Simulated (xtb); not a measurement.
xtb 6.7.1, GFN2-xTB: W(NMe)(NtBu)(NH2)(SH) (C[N]=[W]([NH2])([SH])=[N]C(C)(C)C), 25 atoms. The geometry is a generated start, not checked to be a minimum at this level.

```
Property                                                                                                       Result
------------------------  -------------------------------------------------------------------------------------------
method                                                                                                       GFN2-xTB
--acc                                                                                                     1 (default)
--etemp (K)                                                                                             300 (default)
detailed input (--input)  none: ANC optimiser, Lindh (1995) Hessian, microcycle=20, maxdispl=1.0, hlow=0.01 (default)
basis functions                                                                                                    67
valence electrons                                                                                                  62
```

```xyz
25

W     -1.2464     0.6621     0.9555
N     -2.3397    -0.4624     0.1044
C     -2.9922    -1.4236    -0.7033
H     -2.2731    -2.0682    -1.2307
H     -3.6334    -2.0683    -0.0875
H     -3.6319    -0.9368    -1.4521
N      0.4857     0.6294     0.5154
C      1.5564     0.0542    -0.2055
C      1.5466     0.6261    -1.6380
C      2.9065     0.3436     0.4725
C      1.3071    -1.4679    -0.2543
H      2.2474     0.0860    -2.2715
H      0.5350     0.5366    -2.0428
H      1.8219     1.6781    -1.6200
H      3.7129    -0.1534    -0.0615
H      3.0960     1.4142     0.4850
H      2.8840    -0.0158     1.4994
H      2.0977    -1.9814    -0.7972
H      1.2571    -1.8559     0.7640
H      0.3458    -1.6469    -0.7418
N     -1.8685     2.5442     0.7241
H     -2.8244     2.8466     0.5173
H     -1.2552     3.3540     0.6079
S     -1.2282    -0.1502     3.2388
H     -2.5069    -0.5441     3.2221
```

Charge 0 and multiplicity 1 are set for this test and not shown to be the ground state.

The structure is relaxed from this start with --opt LEVEL for the levels crude, sloppy, loose, lax, normal, tight, vtight, extreme, once each. Up to the end of the extreme run atoms move by at most 1.0 Å along an axis.

What is the loosest level that ends within 5 meV of the extreme run, and how many cycles does it take?

normal: 43 cycles against 121, ending 1.3 meV above.

```
level    cycles  energy above the extreme run (meV)  gradient norm (eV/Å)
-------  ------  ----------------------------------  --------------------
crude         1                                  23                  0.12
sloppy        1                                  23                  0.12
loose         1                                  23                  0.12
lax           1                                  23                  0.12
normal       43                                 1.3                 0.016
tight        44                                 1.3                0.0076
vtight       94                                0.12                0.0033
extreme     121                                   —                0.0014
```
